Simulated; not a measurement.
## SrO: response to strain

Take SrO in the rock salt structure (space group Fm-3m, No. 225; a = 5.1949 Å) as the base. Axes: x, y, z lie along the cube axes.

Strains are applied to the cell and any free atomic positions relax; under biaxial strain the out-of-plane vector relaxes too.

Method: PBE/PAW, scalar-relativistic without spin-orbit coupling.

Candidates:
(a) biaxial strain +0.83 %, plane normal [111], relaxed out of plane
(b) biaxial strain +0.42 %, plane normal [111], relaxed out of plane
(c) biaxial strain −1.67 %, plane normal [111], relaxed out of plane
(d) biaxial strain −0.83 %, plane normal [111], relaxed out of plane
(e) biaxial strain +1.67 %, plane normal [111], relaxed out of plane

Notes on the quantities. in-plane stress: mean in-plane stress (compression positive).

**Question.** Order them by in-plane stress, lowest first.

**Answer.** (e) biaxial strain +1.67 %, plane normal [111], relaxed out of plane (-2.8 GPa), (a) biaxial strain +0.83 %, plane normal [111], relaxed out of plane (-1.4 GPa), (b) biaxial strain +0.42 %, plane normal [111], relaxed out of plane (-0.7 GPa), (d) biaxial strain −0.83 %, plane normal [111], relaxed out of plane (+1.5 GPa), (c) biaxial strain −1.67 %, plane normal [111], relaxed out of plane (+3.1 GPa)

Stability against distortions was not tested.
